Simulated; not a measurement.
A structure of Sb2Te3 on MgI2 (MgI2 octahedral (1T); facing atoms over hollows or bridges; layers strained to one cell) off equilibrium:

```
CELL_PARAMETERS angstrom
      4.13330     0.00000     0.00000
     -2.06665     3.57955     0.00000
      0.00000     0.00000    31.90000
ATOMIC_POSITIONS crystal
  I  0.66667 0.33333 0.28213
  Mg 0.00000 0.00000 0.33542
  I  0.33333 0.66667 0.38871
  Te 0.66667 0.33333 0.48589
  Sb 0.33333 0.66667 0.53918
  Te 0.00000 0.00000 0.60188
  Sb 0.66667 0.33333 0.66458
  Te 0.33333 0.66667 0.71787
```

Level of theory: PBE+D3(BJ) (plane waves to 420 eV, PAW). Spin–orbit coupling is left out. Its k-point mesh 9×9×1, Fermi–Dirac width 0.01 eV. A dipole correction is on.

Problem. What forces act on the atoms (eV/Å, in the order given)?

Solution. 
| atom | Fx | Fy | Fz |
|---|---|---|---|
| I1 | 0.000 | 0.000 | 0.106 |
| Mg2 | 0.000 | 0.000 | -0.004 |
| I3 | 0.000 | 0.000 | -0.232 |
| Te4 | 0.000 | 0.000 | -0.349 |
| Sb5 | 0.000 | 0.000 | 0.327 |
| Te6 | 0.000 | 0.000 | -0.009 |
| Sb7 | 0.000 | 0.000 | -0.315 |
| Te8 | 0.000 | 0.000 | 0.476 |
